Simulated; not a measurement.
O on the 1x1 (100) surface of rock-salt MgO (cut with top plane Mg + O), one in a 1x1 cell, energies for each (9.0 Å²). Energies are against ½ O2(g), without zero-point or thermal terms; each row is named by its start.

Host crystal: rock-salt MgO, with a band gap (PBE, scalar-relativistic without spin-orbit coupling).

The numbers are results of PBE (plane waves to 420 eV, PAW), not measurements.

Slab: 9 atoms with the adsorbate, 6.4 Å thick at the start under the adsorbate (thin: gaps and levels are the slab's own); k 6x6x1, smearing 0.01 eV, dipole-corrected; 4 atoms held, the rest relaxed; each run with such symmetry as its start has; spin-polarised, no spin-orbit, no U, no dispersion correction.

A negative adsorption energy means that the adsorbate is more stable on the surface than in its reference. Heights count from the host atoms within 0.3 Å of the top one. Moments of ungapped slabs depend on the mesh.

```
starting site                                       E_ads (eV)  height (Å)  nearest host atom (Å)  bonded to  change of the vacuum step (eV)  lateral drift (Å)  moment (μB)
--------------------------------------------------  ----------  ----------  ---------------------  ---------  ------------------------------  -----------------  -----------
top O (the adsorbate paired with a surface O atom)        1.31        0.90                 O 1.55    O, 4 Mg                            0.78                0.0          0.0
top Mg                                                    2.35        2.10                Mg 2.05         Mg                            3.37                0.0          2.0
hollow Mg-Mg-O-O                                          1.99        1.56                Mg 2.07       2 Mg                            2.86                0.0          2.0
bridge Mg-O (span 2.1 Å)                                  2.17        1.88                Mg 2.08         Mg                            3.11                0.0          2.0
```
